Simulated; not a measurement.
**Response to strain and stress in CdSe**

Take CdSe in the zinc blende structure (space group F-43m, No. 216) as the base.

```xyz
2
Lattice="0.0000 3.0666 3.0666 3.0666 0.0000 3.0666 3.0666 3.0666 0.0000" Properties=species:S:1:pos:R:3 pbc="T T T"
Se     4.6000     4.6000     4.6000
Cd     0.0000     0.0000     0.0000
```

Cartesian axes are those of the cell as printed.

Atoms relax in every strained cell; under biaxial strain the out-of-plane vector relaxes, under stress the whole cell.

Method: r2SCAN (PAW, without spin-orbit coupling).

Candidates:
(a) tensor shear ε_xz = −2.31 %
(b) biaxial strain −4.63 %, plane normal [001]
(c) isotropic strain −0.59 %

Notes on the quantities. energy relative to the base: free energy F.

Problem. Order them by energy relative to the base, lowest first.

Solution. (c) isotropic strain −0.59 % (+1.5 meV/atom), (a) tensor shear ε_xz = −2.31 % (+4.3 meV/atom), (b) biaxial strain −4.63 %, plane normal [001] (+18 meV/atom)

No symmetry-breaking start was tried, so stability is untested. The cell may lie outside the range where this phase exists.
